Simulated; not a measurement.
## Effect of strain tensor (xx, yy, zz, yz, xz, xy) = (−1.33, +1.44, −0.93, +0.15, +0.63, −0.19) % on PbTe

The reference is PbTe in the rock salt structure (space group Fm-3m, No. 225; a = 6.570 Å). Axes: x, y, z lie along the cube axes.

Modification: the symmetric strain tensor [-0.0133 -0.0019 0.0063; -0.0019 0.0144 0.0014; 0.0063 0.0014 -0.0093], atoms relaxed at fixed cell.

The values are results of PBE (PAW, spin-orbit coupling left out), not measurements. Settings: 9×9×9 k-points, 0.05 eV Fermi–Dirac smearing.

- Space group: P-1 (No. 2) (base Fm-3m (No. 225))
- Shortest interatomic distance: 3.241 Å (base 3.285 Å)
- Energy relative to the base (free energy F): +5.5 meV/atom
- Pressure (mean of the normal stresses, compression positive): 0.40 GPa (base -0.01 GPa)
- Band gap: 0.71 eV (base 0.83 eV)
- Gap character: indirect, Z → R
- Smallest direct gap: 0.77 eV (base 0.83 eV)
- Valley order (the lowest conduction-band minima on the path, energy above the VBM, named in the base's zone): L along [11-1] 0.71 eV; L along [1-1-1] 0.74 eV; L along [111] 0.76 eV; L along [1-11] 0.77 eV (base L along ⟨111⟩ 0.83 eV; a point along ⟨110⟩, about 0.5 Å⁻¹ from Γ 1.36 eV; a point along ⟨100⟩, about 0.3 Å⁻¹ from Γ 1.81 eV)
- Stress (xx, yy, zz, yz, xz, xy; compression positive): (1.47, -1.27, 1.01, -0.04, -0.18, 0.05) GPa

Spin-orbit coupling, missing from the scalar runs, can matter with Pb and Te. No phonon test of stability was made. Labels are those of the standard path for the cell's own space group.
